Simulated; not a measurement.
## How far PBE and r2SCAN part for LiH, strain tensor (xx, yy, zz, yz, xz, xy) = (+0.40, +0.56, −0.01, +0.59, +0.70, +1.82) %

Start from LiH in the rock salt structure (space group Fm-3m, No. 225; a = 4.007 Å). Axes: x, y, z lie along the cube axes.

(Cell as relaxed with PBE.)

Levels (PAW, earlier PAW set): PBE (420 eV, no spin-orbit coupling); r2SCAN (500 eV, without spin-orbit coupling).

Each level relaxes its own structure.

```
base                     PBE   r2SCAN
-------------------  -------  -------
volume per atom      8.04 Å³  8.02 Å³
lattice parameter a  4.007 Å  4.004 Å
band gap             2.98 eV  3.63 eV
```

Modification: the symmetric strain tensor [0.0040 0.0182 0.0069; 0.0182 0.0056 0.0059; 0.0069 0.0059 -0.0001]; the atoms relax in the strained cell.

```json
[
 {"quantity": "band gap", "PBE": "2.94 eV", "r2SCAN": "3.58 eV"},
 {"quantity": "shift of the gap caused by the change", "PBE": "-0.04 eV", "r2SCAN": "-0.05 eV"},
 {"quantity": "energy relative to the base (free energy F)", "PBE": "+2.1 meV/atom", "r2SCAN": "+2.2 meV/atom"},
 {"quantity": "stress (xx, yy, zz, yz, xz, xy; compression positive)", "PBE": "(-0.35, -0.46, -0.16, -0.61, -0.71, -1.75) GPa", "r2SCAN": "(-0.35, -0.46, -0.15, -0.65, -0.75, -1.86) GPa"}
]
```

PBE's band gap lies 0.64 eV below r2SCAN's. Neither level is exact; r2SCAN is the comparison here, not a measurement.

No phonon test of stability was made.
